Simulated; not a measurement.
## Effect of uniaxial strain ε_zz = −3.00 % on NaF

The reference is NaF in the rock salt structure (space group Fm-3m, No. 225; a = 4.701 Å). Axes: x, y, z lie along the cube axes.

The change: uniaxial strain ε_zz = −3.00 %, all other strain components held at zero; the atoms relax in the strained cell.

Method: PBE, without spin-orbit coupling. Settings: 12×12×12 k-points, 0.05 eV Fermi–Dirac smearing.

```tsv
quantity	base	changed	shift
volume per atom	12.99 Å³	12.60 Å³	-0.39 Å³
space group	Fm-3m (No. 225)	I4/mmm (No. 139)	–
shortest interatomic distance	2.351 Å	2.280 Å	-0.071 Å
energy relative to the base (free energy F)	0 meV/atom	+3.8 meV/atom	+3.8 meV/atom
band gap	6.09 eV	6.24 eV	+0.157 eV
gap character	direct at Γ	direct at Γ	–
electron mass	0.56 mₑ (at Γ)	0.56 mₑ (at Γ)	–
stress (xx, yy, zz, yz, xz, xy; compression positive)	–	(0.71, 0.71, 3.31, 0.00, 0.00, 0.00) GPa	–
```

Final structure:

```
CELL_PARAMETERS angstrom
      0.00000     2.35059     2.28007
      2.35059     0.00000     2.28007
      2.35059     2.35059     0.00000
ATOMIC_POSITIONS crystal
  Na 0.00000 0.00000 0.00000
  F  0.50000 0.50000 0.50000
```

Masses are band curvatures over ±0.01 Å⁻¹ around the edge. No phonon test of stability was made. k-point labels follow each cell's own Brillouin zone.
